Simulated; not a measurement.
The complex Al vacancy + Ge on the Al site in fcc Al (the Al site; Al 2.86 Å away) and its isolated parts, neutral cells.

Calculation: PBE, PAW (plane waves to 420 eV). Details: 108-site cell; 4×4×4 shifted k-points; finite-size errors of tenths of an eV; the relaxation kept the symmetry of the starting site.

| defect | charge | E_f, elements as references (eV) |
|---|---|---|
| Al vacancy | 0 | 0.58 |
| Ge on the Al site | 0 | 0.39 |
| Al vacancy + Ge on the Al site | 0 | 0.84 |

Binding energy, the parts less the complex: 0.58 + 0.39 − (0.84) = 0.13 eV, within the error of this cell, so no clear binding.
